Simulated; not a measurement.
The reference is Mg₂Ge in the anti-fluorite structure (space group Fm-3m, No. 225; a = 6.367 Å).

The values are results of r2SCAN (PAW, no SOC), not measurements.

For the base:

```
Quantity                 Value
-------------  ---------------
Gap character  indirect, Γ → X
```

One thing is altered: 0.129 holes added to each cell, a density of 2.0×10^21 cm⁻³, with a uniform compensating background at fixed cell and a 300 K Fermi–Dirac width.

**Question.** How does this affect the Fermi level from band edge and gap character?

**Answer.** The Fermi level relative to the doped band's edge (positive inside the band; to 0.05 eV) is +0.35 eV; the gap character remains indirect, Γ → X.

Carriers are added with a uniform compensating background; total energy and stress of such cells depend on the potential's zero and are not compared; many-body gap narrowing is missing at this level. No phonon test of stability was made.
